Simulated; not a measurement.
# MoSi2 (model structure, started from the CrSi2 type, P6₂22, No. 180, 9 atoms in the cell): volume per atom by level of theory

No measured value is used here.

```csv
level (code),value (Å³/atom)
PBE,13.53
PBEsol,13.22
PBE-D3(BJ),___
```

Question: Complete the blanks.

Answer: 
- PBE-D3(BJ), value (Å³/atom): 13.09

The program's density-functional and Hartree–Fock values are scalar-relativistic unless marked +SOC, with PAW data made under PBE.

A model structure was made by putting elements into a prototype or built by hand; it is no filed structure, need not be a known phase, and can be a saddle point held by its symmetry.
